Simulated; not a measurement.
Reference: BaZrO3 (Pm-3m), PBEsol, rigid bands (plane waves, PAW, scalar-relativistic); axes and stresses refer to this cell.

```yaml
crystal:
  lattice:
    - [4.18066, 0.00000, 0.00000]
    - [0.00000, 4.18066, 0.00000]
    - [0.00000, 0.00000, 4.18066]
  atoms:
    - { symbol: Ba, position: [0.00000, 0.00000, 0.00000] }
    - { symbol: Zr, position: [0.50000, 0.50000, 0.50000] }
    - { symbol: O, position: [0.50000, 0.00000, 0.50000] }
    - { symbol: O, position: [0.00000, 0.50000, 0.50000] }
    - { symbol: O, position: [0.50000, 0.50000, 0.00000] }
```

The Seebeck coefficient, p-type 1e19 cm⁻³ is 542 μV/K and the hole conductivity mass comes out as 1.99 mₑ. The band gap comes out as 3.17 eV.

### Question
Change: functional PBE, cell relaxed with it. What happens to Seebeck coefficient, p-type 1e19 cm⁻³, hole conductivity mass, band gap?

### Answer
Seebeck coefficient, p-type 1e19 cm⁻³ moves little, to 545 μV/K; hole conductivity mass comes out as 2.1 mₑ, a shift too small to credit to the functional, since the k-mesh also differs (8×8×8 with PBEsol, 6×6×6 with PBE); band gap moves little, to 3.18 eV.

Masses are for dilute carriers at 300 K, harmonic means over directions unless an axis is named. Seebeck coefficients are for the stated density at 300 K, with one relaxation time for all states and whether or not that doping can be reached. Spin-orbit coupling is left out unless a row names it.
